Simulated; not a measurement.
Results of PBE-D3(BJ) (plane waves, PAW) for PbI2 (P3m1, No. 156).

Settings: plane-wave cutoff 500 eV, 12×12×2 k mesh (along the axes of the cell as run), Fermi–Dirac smearing 0.05 eV, scalar-relativistic PAW data made under PBE.

Computed at the level's own relaxed cell.

Give the computed volume per atom, equilibrium lattice constant a and lattice parameter c.


- volume per atom = 41.93 Å³/atom
- equilibrium lattice constant a = 4.556 Å
- lattice parameter c = 20.991 Å

Spin–orbit coupling is not included; it can shift volumes and moduli of such heavy elements.

Static lattice: no zero-point or thermal effects.

The result took around 14 core-minutes (rough).
